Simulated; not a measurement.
```xyz
4
Lattice="4.8864 0.0000 0.0000 0.0000 4.8864 0.0000 0.0000 0.0000 4.8864" Properties=species:S:1:pos:R:3 pbc="T T T"
La     0.0000     2.4432     2.4432
La     2.4432     0.0000     2.4432
La     2.4432     2.4432     0.0000
Al     0.0000     0.0000     0.0000
```

Method: PBEsol, DFPT electron-phonon coupling, linearised Boltzmann equation (plane waves, PAW, scalar-relativistic). How the cell was made: relaxed with this functional, without spin-orbit coupling.

Task: Estimate the phonon-limited resistivity at 300 K, by direction if it differs.

Result: 99 μΩ·cm.

Task: How long is the mean free path there?

Result: 1.34 nm, weighted by the current that each state carries. Wires not much wider than this gain resistivity from their walls.

A metal at this level (no band gap). Only scattering by harmonic phonons is included (no impurities, grain boundaries, electron-electron scattering or thermal expansion). Spin-orbit coupling is left out. Values near or above 100 μΩ·cm, or paths under about 2 nm, lie near resistivity saturation, where the Boltzmann equation overshoots. The squared frequency of the phonon mode least converged on the k mesh is uncertain by 20 %. Halving the electron mesh (20x20x20) moves the resistivity by up to 4 % at 300 K, the mean free path by up to 5 %. Smearing 0.20 eV; phonons on a 3x3x3 q mesh, which this run doesn't test.

La3Al (Pm-3m) is not the form stable at room temperature and pressure; it is a metastable, high-pressure, high- or low-temperature or hypothetical form.
